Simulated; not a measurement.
Start from BaS in the rock salt structure (space group Fm-3m, No. 225; a = 6.4288 Å). Axes: x, y, z lie along the cube axes.

Method: PBE (PAW; 420 eV plane waves; no SOC).

Before the change:

The electron mass is 1.3 mₑ along k, 0.34 mₑ across (at X).

The change: a pure shear with ε_xy = ε_yx = 0.0029; the atoms relax in the strained cell.

### Question
Predict the new stress.

### Answer
The stress (xx, yy, zz, yz, xz, xy; compression positive) amounts to (-0.01, -0.01, -0.01, 0.00, 0.00, -0.11) GPa.

### Question
Predict the new electron mass.

### Answer
The electron mass stays 1.3 mₑ along k, 0.34 mₑ across (at X).

The levels and masses belong to the bands next to the band gap. Masses are band curvatures over ±0.01 Å⁻¹ around the edge. Along k means along the line from Γ to the band edge. Stability against distortions was not tested.
